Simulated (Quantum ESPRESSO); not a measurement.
Worked example: self-consistent single point of SiSe₂ (Ibam, 6 atoms in the cell) in Quantum ESPRESSO.

Method of the run: LDA (PZ), GBRV 1.5 ultrasoft (LDA) pseudopotentials (plane waves; Quantum ESPRESSO).

```yaml
crystal:
  lattice:
    - [-3.35598, 4.74878, 2.95081]
    - [3.35598, -4.74878, 2.95081]
    - [3.35598, 4.74878, -2.95081]
  atoms:
    - { symbol: Si, position: [0.75000, 0.75000, 0.00000] }
    - { symbol: Si, position: [0.25000, 0.25000, 0.00000] }
    - { symbol: Se, position: [0.37364, 0.68927, 0.06291] }
    - { symbol: Se, position: [0.62636, 0.31073, 0.93709] }
    - { symbol: Se, position: [0.12636, 0.18927, 0.31563] }
    - { symbol: Se, position: [0.87364, 0.81073, 0.68437] }
```

Reference input (self-consistent single point, DFT, PBE, plane waves, GBRV 1.5 ultrasoft (PBE) pseudopotentials): ecutwfc = 40 Ry; ecutrho = 200 Ry; occupations = fixed; potentials = {Si: si_pbe_v1.uspp.F.UPF, Se: se_pbe_v1.uspp.F.UPF}; K_POINTS = automatic 3 3 3 0 0 0; nbnd = 20; conv_thr = 1e-11 Ry. This run's input differs from it in these lines:

```diff
@@ -22,4 +22,4 @@
 ATOMIC_SPECIES
-Si    28.0850  si_pbe_v1.uspp.F.UPF
-Se    78.9710  se_pbe_v1.uspp.F.UPF
+Si    28.0850  si_lda_v1.uspp.F.UPF
+Se    78.9710  se_lda_v1.uspp.F.UPF
 CELL_PARAMETERS {alat}
```

Output, abridged:

```
     Self-consistent Calculation

     iteration #  1     ecut=    40.00 Ry     beta= 0.70

     Threshold (ethr) on eigenvalues was too large:
     Diagonalizing with lowered threshold

     total energy              =    -192.14408237 Ry
     estimated scf accuracy    <       0.12880326 Ry

     iteration #  2     ecut=    40.00 Ry     beta= 0.70

     total energy              =    -192.16367879 Ry
     estimated scf accuracy    <       0.00964883 Ry

     iteration #  3     ecut=    40.00 Ry     beta= 0.70

     total energy              =    -192.16524894 Ry
     estimated scf accuracy    <       0.00113637 Ry

   [... 6 blocks of this kind left out ...]

     iteration # 10     ecut=    40.00 Ry     beta= 0.70

     total energy              =    -192.16570260 Ry
     estimated scf accuracy    <          1.1E-11 Ry

     iteration # 11     ecut=    40.00 Ry     beta= 0.70
     End of self-consistent calculation

     highest occupied, lowest unoccupied level (ev):     2.0718    4.1641

!    total energy              =    -192.16570260 Ry
     estimated scf accuracy    <          9.1E-13 Ry

     convergence has been achieved in  11 iterations

     Forces acting on atoms (cartesian axes, Ry/au):

     atom    1 type  1   force =     0.00000000    0.00000000    0.00000000
     atom    2 type  1   force =    -0.00000000   -0.00000000    0.00000000
     atom    3 type  2   force =    -0.00233662    0.00100853    0.00000000
     atom    4 type  2   force =     0.00233662   -0.00100853    0.00000000
     atom    5 type  2   force =    -0.00233662   -0.00100853   -0.00000000
     atom    6 type  2   force =     0.00233662    0.00100853   -0.00000000

     Total force =     0.005090     Total SCF correction =     0.000002

          total   stress  (Ry/bohr**3)                   (kbar)     P=      -13.97
  -0.00008337   0.00000000  -0.00000000          -12.26        0.00       -0.00
  -0.00000000  -0.00008773   0.00000000           -0.00      -12.90        0.00
   0.00000000   0.00000000  -0.00011371            0.00        0.00      -16.73

   JOB DONE.
```

The run converged in 11 iterations. Against the reference run the pressure goes from 1.32 to -1.40 GPa, the largest force goes from 0.273 to 0.065 eV/Å and the gap on the mesh goes from 2.242 to 2.092 eV.

The starting cell comes from a database of computed structures (which also holds hypothetical and non-ambient phases and stackings), without a prior relaxation at this level. Its lattice was rescaled by a random factor within 2.5 % of one.

Cost on one core of a shared machine: roughly 50 s.
